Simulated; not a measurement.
Step 2 of the relaxation of Ge on the Si site in 3C silicon carbide, charge 0: positions (Å) and forces (eV/Å). Calculation: PBE, PAW (plane waves to 420 eV). 2×2×2 shifted k-points, no spin polarisation. The relaxation began from host sites, with small random moves. Other starts of this defect can end lower.

```
64
Lattice="8.7600 0.0000 0.0000 0.0000 0.0000 -8.7600 0.0000 8.7600 0.0000" Properties=species:S:1:pos:R:3:forces:R:3 pbc="T T T"
Ge    -0.0139     0.0075    -0.0107    0.7082   -0.5080    0.2073
Si     0.0300     2.2145    -2.1867   -0.9816   -0.7765   -0.5166
Si     2.2093     2.1864     0.0163   -0.2209   -0.0762   -0.6180
Si     2.2014    -0.0156    -2.1863    0.0636    0.2104   -0.3105
C      1.0866     3.2744    -1.1272    0.5378    0.4236    0.9874
C      1.0903     1.0781    -3.2778    0.1412    0.2409   -0.1086
C      3.3025     1.0740    -1.1039   -0.2499    0.2705    0.3048
C      3.2924     3.2811    -3.2858   -0.1379   -0.0284    0.0020
Si    -0.0067     4.3722     0.0031    0.1680    0.2144   -0.1552
Si    -0.0109     6.5402    -2.2097    0.6192    0.6870    0.0670
Si     2.1822     6.5678    -0.0201    0.7166   -0.0703    0.5059
Si     2.1924     4.3743    -2.2004    0.0095    0.0000    0.0050
C      1.1579     7.6364    -1.1205   -0.9223   -0.3846   -0.5294
C      1.0999     5.4608    -3.2967   -0.1272    0.1202    0.0129
C      3.2791     5.4617    -1.1017    0.0736    0.0192    0.1082
C      3.2864     7.6598    -3.2805    0.0401   -0.0328   -0.1784
Si    -0.0084    -0.0081    -4.3868    0.3803    0.2426    0.1413
Si    -0.0220     2.2315    -6.5759    0.9863   -1.1453    0.5241
Si     2.1912     2.1894    -4.3782   -0.0514   -0.1673    0.0275
Si     2.2120    -0.0103    -6.5643   -0.3695    0.4060    0.0329
C      1.1055     3.2920    -5.4720   -0.2904    0.0136   -0.0728
C      1.1197     1.1194    -7.6577    0.2136    0.3820    0.8799
C      3.2978     1.0982    -5.4647   -0.1370   -0.1261   -0.1046
C      3.2824     3.2787    -7.6686    0.2197    0.2249    0.0897
Si    -0.0014     4.3824    -4.3827    0.0351   -0.0820   -0.1274
Si    -0.0128     6.5774    -6.5805    0.3842   -0.4604    0.5039
Si     2.1820     6.5728    -4.3891    0.1582   -0.0949    0.1997
Si     2.1895     4.3867    -6.5782    0.1400   -0.1774    0.1725
C      1.0857     7.6645    -5.4652    0.1549   -0.0172   -0.4106
C      1.1146     5.4834    -7.6592   -0.5541   -0.1230   -0.2857
C      3.2808     5.4743    -5.4790    0.0252   -0.0664    0.0535
C      3.3058     7.6874    -7.6672   -0.3981   -0.8285    0.1265
Si     4.3882    -0.0120     0.0085   -0.0886    0.1935   -0.2077
Si     4.3692     2.1781    -2.1881    0.2302    0.0945   -0.0847
Si     6.5512     2.1800    -0.0110    0.2228    0.1934    0.1887
Si     6.5702     0.0062    -2.2219   -0.1838   -0.2432    0.7307
C      5.4683     3.2819    -1.0975    0.1038   -0.0120   -0.0584
C      5.4740     1.0945    -3.2872   -0.0903    0.0215   -0.0656
C      7.6443     1.1024    -1.1017   -0.5530    0.9056   -1.1217
C      7.6573     3.2881    -3.3013    0.2448   -0.0824    0.2905
Si     4.3808     4.3742    -0.0081   -0.1128    0.0204    0.1455
Si     4.3746     6.5676    -2.1812    0.0344   -0.1162   -0.0747
Si     6.5570     6.5738    -0.0031    0.1601   -0.3928    0.3253
Si     6.5654     4.3740    -2.1969   -0.0162    0.0725    0.0243
C      5.4627     7.6417    -1.0590    0.2984    0.5301   -0.9582
C      5.4716     5.4723    -3.2821   -0.0414   -0.0165    0.0003
C      7.6575     5.4968    -1.1102   -0.0378   -0.6376    0.3734
C      7.6716     7.6784    -3.3003   -0.2187   -0.5390    0.2357
Si     4.3781    -0.0043    -4.3743   -0.0438   -0.0397    0.0327
Si     4.3835     2.1800    -6.5764   -0.1133    0.1280    0.1023
Si     6.5655     2.1903    -4.3806    0.1055   -0.1834   -0.0726
Si     6.5743     0.0111    -6.5460   -0.3923   -0.6710   -0.4367
C      5.4719     3.2737    -5.4758    0.0207    0.1719   -0.0764
C      5.4659     1.0913    -7.6780    0.3482   -0.0496    0.3756
C      7.6692     1.0718    -5.4764   -0.0299    0.7949    0.0271
C      7.6720     3.2655    -7.6424   -0.6946    0.7026   -0.7949
Si     4.3766     4.3764    -4.3831    0.0363    0.0175    0.0281
Si     4.3851     6.5565    -6.5604   -0.1377    0.2364   -0.2897
Si     6.5643     6.5603    -4.3780   -0.0010    0.1677    0.0709
Si     6.5654     4.3880    -6.5601    0.0035   -0.3194   -0.0825
C      5.4572     7.6476    -5.4567    0.3752    0.3179   -0.2431
C      5.4759     5.4596    -7.6628   -0.0501    0.1195   -0.1023
C      7.6550     5.4743    -5.4709    0.2267    0.0489   -0.0956
C      7.6578     7.6209    -7.6441   -0.9403    0.2765    0.2797
```

The cell's energy here lies 0.40 eV above the relaxed end, reached after 5 steps.
